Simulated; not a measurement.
## YN: x(Zr) = 0.25, 8 atoms, Pm-3m

Base system: YN in the rock salt structure (space group Fm-3m, No. 225; a = 4.906 Å).

The other end (x = 1) is ZrN in the rock salt structure (space group Fm-3m, No. 225): 12.13 Å³/atom, gap zero.

Now apply this change: a fraction x = 0.25 of the Y sites is given to Zr, ordered in a cell of 8 atoms (starting symmetry Pm-3m) and fully relaxed.

Calculations: DFT with PBE, PAW potentials and a 420 eV plane-wave cutoff, scalar-relativistic without spin-orbit coupling. k-mesh 10×10×10 (Γ-centred); smearing 0.05 eV (Fermi–Dirac), for the changed cell.

| quantity | base | changed | shift |
|---|---|---|---|
| shortest interatomic distance | 2.453 Å | 2.407 Å | -0.046 Å |
| band gap | 0.21 eV | zero | – |
| mixing energy (to 0.01 eV only: unlike meshes or grids) | – | +0.01 eV/atom | – |
| deviation of the volume from the linear (Vegard-type) interpolation | – | -1.1 % | – |
| mean first-shell distances | – | Y–N 2.407 Å (end compound 2.453 Å), Zr–N 2.407 Å (end compound 2.297 Å) | – |

Final structure:

```xyz
8
Lattice="4.8139 0.0000 0.0000 0.0000 4.8139 0.0000 0.0000 0.0000 4.8139" Properties=species:S:1:pos:R:3 pbc="T T T"
N      0.0000     2.4070     2.4070
N      2.4070     2.4070     0.0000
N      0.0000     0.0000     0.0000
N      2.4070     0.0000     2.4070
Y      2.4070     0.0000     0.0000
Y      0.0000     0.0000     2.4070
Zr     2.4070     2.4070     2.4070
Y      0.0000     2.4070     0.0000
```

Cost of the whole job for the changed cell (relaxation, final SCF and bands): about 80 core-seconds (a rough figure).

Each cell is one ordered arrangement of few atoms, which overstates ordering effects compared with a random alloy. Stability against distortions was not tested. All final runs are without spin polarisation. An odd electron count without spin: Y3ZrN4 and ZrN. The zero or small gap of YN can change with the level of theory.
